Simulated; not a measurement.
Start of a relaxation of (GaN)2/(ZnO)6 wurtzite (0001) superlattice on GaN:

```xyz
16
Lattice="3.2181 0.0000 0.0000 -1.6091 2.7870 0.0000 0.0000 0.0000 21.4224" Properties=species:S:1:pos:R:3 pbc="T T T"
Ga     0.0000     1.8580     0.0000
N      0.0000     1.8580     1.9716
Ga     1.6091     0.9290     2.6218
N      1.6091     0.9290     4.5935
Zn     0.0000     1.8580     5.2530
O      0.0000     1.8580     7.2807
Zn     1.6091     0.9290     7.9494
O      1.6091     0.9290     9.9771
Zn     0.0000     1.8580    10.6458
O      0.0000     1.8580    12.6736
Zn     1.6091     0.9290    13.3423
O      1.6091     0.9290    15.3700
Zn     0.0000     1.8580    16.0387
O      0.0000     1.8580    18.0665
Zn     1.6091     0.9290    18.7352
O      1.6091     0.9290    20.7629
```

Method: PBE (plane waves to 420 eV, PAW). Spin–orbit coupling is left out. Its k-point mesh 9×9×1, Fermi–Dirac width 0.01 eV.

Held fixed: cell quantities a, b, angles; free forces relaxed under 0.02 eV/Å.

**Question.** What does it relax into, and how much energy is released?

**Answer.** The energy falls by 0.252 eV, and the end has space group P3m1, which the start had and the run cannot lower.

```xyz
16
Lattice="3.2181 0.0000 0.0000 -1.6091 2.7870 0.0000 0.0000 0.0000 21.5297" Properties=species:S:1:pos:R:3 pbc="T T T"
Ga     0.0000     1.8580     0.0975
N      0.0000     1.8580     1.9750
Ga     1.6091     0.9290     2.7671
N      1.6091     0.9290     4.6393
Zn     0.0000     1.8580     5.3194
O      0.0000     1.8580     7.3674
Zn     1.6091     0.9290     8.0026
O      1.6091     0.9290    10.0465
Zn     0.0000     1.8580    10.6815
O      0.0000     1.8580    12.7276
Zn     1.6091     0.9290    13.3589
O      1.6091     0.9290    15.4127
Zn     0.0000     1.8580    16.0338
O      0.0000     1.8580    18.1119
Zn     1.6091     0.9290    18.7016
O      1.6091     0.9290    20.8671
```
